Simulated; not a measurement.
A geometry from early in the relaxation of Ru on the (0001) surface of 4H silicon carbide (H on every top atom; a constructed slab, bottom: 1 H on 1 bottom sites), one in a cell of 33 Å², started at the site 'bridge H-H (span 3.1 Å)'.

```
CELL_PARAMETERS angstrom
      6.18818     0.00000     0.00000
     -3.09409     5.35912     0.00000
      0.00000     0.00000    30.00000
ATOMIC_POSITIONS crystal
  C  0.00000 0.00000 0.35699
  C  0.00000 0.50000 0.35699
  C  0.50000 0.00000 0.35699
  C  0.50000 0.50000 0.35699
  Si 0.33333 0.16667 0.37813
  Si 0.33333 0.66667 0.37813
  Si 0.83333 0.16667 0.37813
  Si 0.83333 0.66667 0.37813
  C  0.33333 0.16667 0.44144
  C  0.33333 0.66667 0.44144
  C  0.83333 0.16667 0.44144
  C  0.83333 0.66667 0.44144
  Si 0.00000 0.00000 0.46251
  Si 0.00000 0.50000 0.46251
  Si 0.50000 0.00000 0.46251
  Si 0.50000 0.50000 0.46251
  C  0.00000 0.00000 0.52569
  C  0.00000 0.50000 0.52569
  C  0.50000 0.00000 0.52569
  C  0.50000 0.50000 0.52569
  Si 0.16667 0.33333 0.54695
  Si 0.16667 0.83333 0.54695
  Si 0.66667 0.33333 0.54695
  Si 0.66667 0.83333 0.54695
  C  0.16667 0.33333 0.61039
  C  0.16667 0.83333 0.61039
  C  0.66667 0.33333 0.61039
  C  0.66667 0.83333 0.61039
  Si 0.00000 0.00000 0.63099
  Si 0.00000 0.50000 0.63099
  Si 0.50000 0.00000 0.63099
  Si 0.50000 0.50000 0.63099
  H  0.00000 0.00000 0.32024
  H  0.00000 0.50000 0.32024
  H  0.50000 0.00000 0.32024
  H  0.50000 0.50000 0.32024
  H  0.00000 0.00000 0.68097
  H  0.00000 0.50000 0.68097
  H  0.50000 0.00000 0.68097
  H  0.50000 0.50000 0.68097
  Ru 0.00000 0.25000 0.71297
```

Slab: 41 atoms, 10.8 Å thick at the start with caps and adatoms under the adsorbate (thin: gaps and levels are the slab's own); k 4x4x1, smearing 0.01 eV, dipole-corrected; one frame; start symmetry kept, larger cells not searched; spin-polarised, no spin-orbit, no U, no dispersion correction.

Task: Which of the free atoms feel forces over three tenths of the largest in PBE, and what are they? Held atoms (counted from 1): 1, 2, 3, 4, 5, 6, 7, 8, 9, 10, 11, 12, 13, 14, 15, 16, 33, 34, 35, 36.

Result: 

```
atom  Fx (eV/Å)     Fy     Fz
----  ---------  -----  -----
Ru41      -0.04  -0.02  -1.44
H37        0.09  -0.15   1.36
H38       -0.09   0.15   1.36
Si29      -0.74   0.90  -0.66
Si30       0.41  -1.10  -0.66
C25        0.24   0.14  -0.58
C26       -0.08  -0.04   0.47
Si31       0.39   0.22   0.12
```
